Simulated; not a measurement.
The reference is Ca(OH)$_{2}$ (space group P-3m1, No. 164; a = 3.623 Å, c = 5.001 Å; layered).

(Cell as relaxed with PBE.)

Levels (PAW): PBE (420 eV, no spin-orbit coupling); PBEsol (420 eV, scalar-relativistic without spin-orbit coupling).

Each level relaxes its own structure.

```
base                      PBE    PBEsol
-------------------  --------  --------
volume per atom      11.37 Å³  10.47 Å³
lattice parameter a  362.3 pm  356.1 pm
band gap              4.09 eV   4.19 eV
```

One thing is altered: a hydrostatic pressure of 4.2 GPa.

| quantity | PBE | PBEsol |
|---|---|---|
| shift of the gap caused by the change | +0.42 eV | +0.35 eV |
| band gap | 4.51 eV | 4.54 eV |
| c/a ratio | 1.313 | 1.300 |
| lattice parameter a | 354.7 pm | 349.4 pm |
| electron mass | 0.53 mₑ along c, 0.46 mₑ across (at Γ) | 0.52 mₑ along c, 0.44 mₑ across (at Γ) |

PBE's shift of the gap caused by the change lies 0.07 eV above PBEsol's; PBE's band gap lies 0.03 eV below PBEsol's; PBE's c/a ratio lies 0.013 above PBEsol's; PBE's lattice parameter a lies 5.3 pm above PBEsol's (1.5 %). Neither level is exact; PBEsol is the comparison here, not a measurement.

Load acts through the strain it causes; cell and atoms are relaxed under it. Effective masses come from finite differences of ±0.01 Å⁻¹. Whether these cells are dynamically stable was not tested. No dispersion term is included, though the crystal is made of layers, chains or molecules, so its spacings can come out too wide.
